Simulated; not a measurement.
For PbS (model structure, started from the trigonal CdTe type and relaxed to rock salt, Fm-3m, No. 225, 6 atoms in the cell), PBE-D3(BJ) (PAW) gives:

```
Item                   Result
---------------  ------------
cohesive energy  3.89 eV/atom
band gap              0.36 eV
```

Q: What does r²SCAN+rVV10 (PAW) give for the same quantities?

A: 
- cohesive energy: 3.76 eV/atom (drops by 0.13 eV/atom)
- band gap: 0.59 eV (increases by 0.23 eV)

Changes are worked out from the printed values.

Unless a cell is named, each level is at its own relaxed cell (PBE-D3(BJ) 26.12, r²SCAN+rVV10 26.22 Å³/atom). The PBE-D3(BJ) run warned that an interatomic distance lies near a switch of the dispersion term, which can move the cell.

Levels without +SOC leave out spin–orbit coupling, which shifts energies and cells of such heavy elements.

Levels without +SOC have no spin–orbit coupling; where heavier elements are present it shifts gaps, mostly down, and can invert bands. Density-functional gaps are differences of (generalised) Kohn–Sham levels.

The program's density-functional and Hartree–Fock values are scalar-relativistic unless marked +SOC, with PAW data made under PBE.

A model structure was made by putting elements into a prototype or built by hand; here it ended with the formula and space group of a phase in our tables.

The program is a code for electronic structure.
